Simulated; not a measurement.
## Formation enthalpy from the binary oxides (rock-salt CaO + anatase TiO2 → orthorhombic Pnma CaTiO3), by level of theory

Reference value: -0.180 eV/atom (measured, 298 K, difference of tabulated 298 K formation enthalpies; as tabulated in Friedrich et al. (2018), arXiv:1811.08952).

```
level (code)         value (eV/atom)  difference (eV/atom)
-------------------  ---------------  --------------------
LDA                  -0.168                +0.012
PBE                  -0.135                +0.045
PBEsol               -0.155                +0.025
PBE-D3(BJ)           -0.161                +0.019
PBE-D4               -0.150                +0.030
```

Nearest, and too close to rank with a margin of 0.020 eV/atom (twice that across the reference) picked here for doubts on the reference and the settings, and for temperature and zero-point motion: LDA (+0.012 eV/atom), PBE-D3(BJ) (+0.019 eV/atom), PBEsol (+0.025 eV/atom), PBE-D4 (+0.030 eV/atom). PBE (+0.045 eV/atom) misses by most. Within 0.05 eV/atom: LDA, PBE, PBEsol, PBE-D3(BJ), PBE-D4.

The measured value isn't corrected to a static lattice, so vibrations enter the comparison.  LDA, PBE, PBEsol, PBE-D3(BJ), PBE-D4: the relaxation kept CaTiO3 in Pnma, its stable phase at room temperature. Each level is taken at its own relaxed cell. The program's density-functional and Hartree–Fock values are scalar-relativistic unless marked +SOC, with PAW data made under PBE.

Differences are worked out from the printed values.

The program is a first-principles code.
